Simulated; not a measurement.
## Band gap of Si₂N₂Se (Cmc2₁, No. 36, 10 atoms in the cell; start mp-1245915) at several levels of theory

No measured value is used here.

```json
[
 {"level (code)": "LDA", "value (eV)": "2.73 (indirect)"},
 {"level (code)": "PBE", "value (eV)": "?"},
 {"level (code)": "PBE+SOC", "value (eV)": "2.83 (indirect)"},
 {"level (code)": "PBEsol", "value (eV)": "2.77 (indirect)"},
 {"level (code)": "PBEsol+SOC", "value (eV)": "2.72 (indirect)"},
 {"level (code)": "r²SCAN", "value (eV)": "3.33 (indirect)"},
 {"level (code)": "r²SCAN+SOC", "value (eV)": "3.28 (indirect)"},
 {"level (code)": "dielectric-dependent PBEsol hybrid", "value (eV)": "4.01 (indirect)"},
 {"level (code)": "HSE06", "value (eV)": "?"},
 {"level (code)": "HSE06+SOC", "value (eV)": "?"},
 {"level (code)": "PBE0", "value (eV)": "4.59 (indirect)"}
]
```

Problem. What belongs in the gaps?

Solution. 
- PBE, value (eV): 2.89 (indirect)
- HSE06, value (eV): 3.87 (indirect)
- HSE06+SOC, value (eV): 3.81 (indirect)

Computed values are for a static lattice. Levels without +SOC have no spin–orbit coupling; where heavier elements are present it shifts gaps, mostly down, and can invert bands.  The dielectric-dependent PBEsol hybrid took an exact-exchange fraction of 0.181 (1/ε∞ as computed). PBE+SOC, PBEsol+SOC, r²SCAN+SOC: the gap is read on the k mesh or supercell of the run alone and can be too large. Values are at the PBEsol cell. Cutoffs and k meshes differ between the levels. The program's density-functional and Hartree–Fock values are scalar-relativistic unless marked +SOC, with PAW data made under PBE.

A start named mp-… is a Materials Project structure, which need not be a measured phase.
